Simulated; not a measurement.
Given:

```yaml
crystal:
  lattice:
    - [3.57161, 0.00000, 0.00000]
    - [0.00000, 3.57161, 0.00000]
    - [0.00000, 0.00000, 3.60975]
  atoms:
    - { symbol: Ta, position: [0.00000, 0.00000, 0.00000] }
    - { symbol: Co, position: [0.00000, 0.50000, 0.50000] }
    - { symbol: Co, position: [0.50000, 0.00000, 0.50000] }
    - { symbol: Co, position: [0.50000, 0.50000, 0.00000] }
```

No spin polarisation.

Computed with PBEsol (plane waves to 420 eV, PAW, spin-orbit coupling left out). k-mesh 16×16×16 (Γ-centred); smearing 0.1 eV (Fermi–Dirac).

### Question
Predict the band gap, in-plane stress and space group.

### Answer
- Band gap = zero
- Mean in-plane stress (compression positive) = +2.2 GPa
- Space group = P4/mmm (No. 123)

The cells carry an imposed strain or load. Whether these cells are dynamically stable was not tested. The final runs are not spin-polarised. The cell was made from TaCo3 in the Cu3Au type structure (space group Pm-3m, No. 221; non-magnetic) by this change: biaxial strain −0.53 %, plane normal [001], relaxed out of plane.

The program is an electronic-structure code.
